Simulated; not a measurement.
A run: CsGeI3 with a change (pressure 30 GPa); PBEsol, PAW, 420 eV (without spin-orbit coupling), earlier PAW set.

Input:

Input:
```yaml
crystal:
  lattice:
    - [3.6167567757, 2.0881354981, 2.9507648274]
    - [-3.6167567757, 2.0881354981, 2.9507648274]
    - [0, -4.176270996, 2.9507648275]
  atoms:
    - { symbol: Cs, position: [0.9012230926, 0.9012230926, 0.9012230926] }
    - { symbol: Ge, position: [0.4122970372, 0.4122970372, 0.4122970372] }
    - { symbol: I, position: [0.9083145873, 0.4010872988, 0.4010872988] }
    - { symbol: I, position: [0.4010872988, 0.4010872988, 0.9083145873] }
    - { symbol: I, position: [0.4010872988, 0.9083145873, 0.4010872988] }
basis: { ecutwfc: 420, ecutrho_ratio: 4, xc_grid: 2, fft_grid_basis: typed }
kpoints: { mp_grid: { grid: [6, 6, 6] } }
hamiltonian:
  xc: pbesol
  dispersion: none
  pseudopotentials: { paw: { folder: ./paw }, kind: paw }
scf: { occupations: { method: fermi_dirac, width: 0.05 } }
relax: { f_tol: 0.01, max_steps: 60, cell: { stress_tol: 0.02, p_target: 30 } }
output: { forces: true, stress: true }
checkpoint: { write: state.ck, write_every: 1000 }
```

Output (explanatory and most iteration lines left out):

```
Relaxation: its limit of steps is 60 (relax.max_steps)
Pseudopotential: Cs, paw, valence charge 9
Pseudopotential: Ge, paw, valence charge 14
Pseudopotential: I, paw, valence charge 17
Crystal: 5 atoms, lattice volume = 133.710 Å³
Basis set: ecut = 420 eV, 2577 PW (Γ), exchange–correlation on 72×72×72 points (8 copies of the dense FFT grid, shifted against one another)
Bands: 45, of which v1, the nominal top of the filled ones, is band 37 counted from 1 (36 counted from 0)
Symmetry: 6 space group operations
Space group: R3m (ITA 160), of the structure as read, at distance tolerance 5.1e-5 Å
k-points: 32 of 216 (time reversal used)
Functional: x = pbesol(κ = 0.804, μ = 0.12345679012345678), c = pbesol(β = 0.046)
SCF iter   1: F=—  HF=-32139.249331 eV  |F-HF|=—  |Δ(HF+E_count)|=         —  Δρ=3.75e-2  dr2=3.82e0  ethr=3.10e-3  ⟨swp⟩=10.8  Hψ=7293  notcnv=0  defer=7
SCF iter   2: F=—  HF=-32138.300544 eV  |F-HF|=—  |Δ(HF+E_count)|=   9.49e-1  Δρ=2.12e-2  dr2=1.64e0  ethr=3.10e-3  ⟨swp⟩=3.9  Hψ=2690  notcnv=0  defer=71
SCF 1 converged in 10 iterations: F = -32137.579109 eV  dr2 = 3.31e-8
relax step   1: F+E_penalty+E_count = -32137.57910871 eV  Δ(F+E_penalty+E_count) = +0.000e0 eV  max|allowed force component| = 3.298e-3 eV/Å  Δτ_max = 0.0000 Å  P = +22.510 GPa  Ω = 133.710 Å³  (10 SCF iters, dr2 threshold 1.00e-7 eV, accepted)
[... steps on the carried basis left out ...]
relax step  12: F+E_penalty+E_count = -32136.25479751 eV  Δ(F+E_penalty+E_count) = +1.667e-3 eV  max|allowed force component| = 1.479e-3 eV/Å  Δτ_max = 0.0000 Å  P = +29.994 GPa  Ω = 125.575 Å³  stress off target by 1.53e-2 GPa  SCF on the basis re-selected at this cell (its energy is not comparable with the rows above)  (8 SCF iters)
SCF converged after 8 iterations
Free energy (F): -32136.254798 eV
Internal energy: -32136.248407 eV  (E = F + TS)
E sigma→0 (E₀):  -32136.251602 eV
Entropy (-TS):   -0.006391 eV (-1.278 meV/atom)
Fermi energy:    13.587163 eV
--- Forces (eV/Å), atoms counted from 1 ---
  atom   1  Cs     0.00000000     0.00000000     0.00097770
  atom   2  Ge     0.00000000     0.00000000     0.00029532
  atom   3  I      0.00128126     0.00073974    -0.00042438
  atom   4  I      0.00000000    -0.00147948    -0.00042438
  atom   5  I     -0.00128126     0.00073974    -0.00042438
--- Stress (GPa, compression-positive) ---
       29.984745       0.000000       0.000000
        0.000000      29.984745       0.000000
       -0.000000       0.000000      30.011541
  P = ⅓ Tr σ = 29.9937 GPa (299.937 kbar)
--- Relaxed structure (11 steps of the walk, 10 accepted, 1 SCFs on fresh bases) ---
  cell:  # Å, volume = 125.5752 Å³
    - [3.551546403741506, 2.05048627229501, 2.8739427226177217]
    - [-3.551546403741506, 2.05048627229501, 2.8739427226177217]
    - [1.3394614499565711e-32, -4.100972544423808, 2.8739427227363104]
  atoms:
    - { symbol: Cs, position: [0.8943805396468996, 0.8943805396468996, 0.8943805396468997] }
    - { symbol: Ge, position: [0.4256030252513701, 0.4256030252513701, 0.4256030252513701] }
    - { symbol: I, position: [0.9150956812635496, 0.3944650342690905, 0.3944650342690904] }
    - { symbol: I, position: [0.39446503426909063, 0.39446503426909063, 0.9150956812635498] }
    - { symbol: I, position: [0.3944650342690905, 0.9150956812635496, 0.3944650342690904] }
```

The mesh was chosen for an insulator and is coarse for the gapless case. Spin-orbit coupling, missing from the scalar runs, can matter with I. Load acts through the strain it causes; cell and atoms are relaxed under it. No phonon test of stability was made. Competing high-pressure phases were not computed. All final runs are without spin polarisation. Along this pressure series the structure jumps between pressure 2.1 GPa and pressure 4.5 GPa; cells beyond that are another form of it. The cell was made from CsGeI3 (space group R3m, No. 160) by this change: pressure 30 GPa.
